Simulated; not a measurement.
The reference is CdSe in the wurtzite structure (space group P6_3mc, No. 186; a = 4.383 Å, c = 7.154 Å). Axes: x lies along a and z along c of the hexagonal cell.

The values are results of PBE (PAW, no spin-orbit coupling), not measurements.

Free-standing slabs (4 atom(s) a layer) normal to the y axis with 15 Å of vacuum; in-plane cell held at bulk.

One change was made to it. Results:

```
quantity          base        after
-------------  -------  -----------
band gap       0.54 eV      1.34 eV
gap character        –  direct at Γ
```

Problem. Which of these changes matches the shifts?
(A) 2 layers
(B) 4 layers
(C) 1 layer

Solution. A, 2 layers. For comparison, the band gap in the other runs: 1 layer gives 1.70 eV; 4 layers gives 1.01 eV.

Whether these cells are dynamically stable was not tested. Labels are those of the standard path for the cell's own space group.
